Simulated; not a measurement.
The work function (top / bottom face where they differ) in a series of structures.

Cell A: a slab of Pt (fcc, Fm-3m) cut along (111), 9 atoms, hexagonal cell of 2.81 Å (6.8 Å²), symmetry P-3m1, 18.3 Å thick under 16 Å of vacuum, in-plane vectors held at the crystal's; planes from bottom to top: Pt × 9; all atoms within 0.5 Å of the crystal's sites, so no reconstruction; spin state with PBE: run without spin, k-point mesh 19×19×1.
```
Pt
1.0
    2.80863     0.00000     0.00000
    1.40432     2.43235     0.00000
    0.00000     0.00000    34.34590
Pt
9
Direct
  0.33333   0.33333   0.23305
  0.66667   0.66667   0.30028
  0.00000   0.00000   0.36667
  0.33333   0.33333   0.43322
  0.66667   0.66667   0.50000
  0.00000   0.00000   0.56678
  0.33333   0.33333   0.63333
  0.66667   0.66667   0.69972
  0.00000   0.00000   0.76695
```

Cell B: a slab of Pt (fcc, Fm-3m) cut along (100), 9 atoms, square cell of 2.81 Å (7.9 Å²), symmetry P4/mmm, 15.8 Å thick under 16 Å of vacuum, in-plane vectors held at the crystal's; planes from bottom to top: Pt × 9; all atoms within 0.5 Å of the crystal's sites, so no reconstruction; spin state with PBE: run without spin, k-point mesh 17×17×1.
```yaml
crystal:
  lattice:
    - [2.80863, 0.00000, 0.00000]
    - [0.00000, 2.80863, 0.00000]
    - [0.00000, 0.00000, 31.88801]
  atoms:
    - { symbol: Pt, position: [0.00000, 0.00000, 0.25273] }
    - { symbol: Pt, position: [0.50000, 0.50000, 0.31335] }
    - { symbol: Pt, position: [0.00000, 0.00000, 0.37528] }
    - { symbol: Pt, position: [0.50000, 0.50000, 0.43758] }
    - { symbol: Pt, position: [0.00000, 0.00000, 0.50000] }
    - { symbol: Pt, position: [0.50000, 0.50000, 0.56242] }
    - { symbol: Pt, position: [0.00000, 0.00000, 0.62472] }
    - { symbol: Pt, position: [0.50000, 0.50000, 0.68665] }
    - { symbol: Pt, position: [0.00000, 0.00000, 0.74727] }
```

Cell C: a slab of Pt (fcc, Fm-3m) cut along (110), 13 atoms, rectangular cell of 3.97 × 2.81 Å (11.2 Å²), symmetry Pmmm, 16.6 Å thick under 16 Å of vacuum, in-plane vectors held at the crystal's; planes from bottom to top: Pt × 13; all atoms within 0.5 Å of the crystal's sites, so no reconstruction; spin state with PBE: run without spin, k-point mesh 12×17×1.
```
Pt
1.0
    3.97200     0.00000     0.00000
    0.00000     2.80863     0.00000
    0.00000     0.00000    32.85178
Pt
13
Cartesian
  0.00000   0.00000   8.13410
  1.98600   1.40432   9.31848
  0.00000   0.00000  10.84033
  1.98600   1.40432  12.21861
  0.00000   0.00000  13.61635
  1.98600   1.40432  15.02923
  0.00000   0.00000  16.42589
  1.98600   1.40432  17.82256
  0.00000   0.00000  19.23544
  1.98600   1.40432  20.63318
  0.00000   0.00000  22.01145
  1.98600   1.40432  23.53331
  0.00000   0.00000  24.71768
```

All numbers come from an electronic-structure code, plane waves with PAW, the program's default PAW set, cutoff 420 eV, 500 eV for r2SCAN. The structures are at rest with PBE, within the held lattices; other levels are single points on them. Neutral cells; Fermi-Dirac smearing of at most 0.10 eV in the solids, energies taken to zero width. The lattices are those relaxed with PBE, so at other levels the solids can be strained, which adds to the spread. Cells are local rest points, mostly with their start's symmetry. The runs are scalar-relativistic, without spin-orbit coupling. Values are for these cell sizes. A dispersion term ran beside these levels; it doesn't touch the electrons. Vacuum level less Fermi level; the slabs are metallic.

**Question.** Give the work function (top / bottom face where they differ) (eV) at the level PBE, cell by cell.

**Answer.** 
```csv
cell,PBE
A,5.68
B,5.65
C,5.26
```

With PBE the top face's value is lowest for C and highest for A.

**Question.** And at the other levels?

**Answer.** 
```tsv
cell	r2SCAN
A	5.74
B	5.72
C	5.28
```

With r2SCAN the top face's value is lowest for C and highest for A.
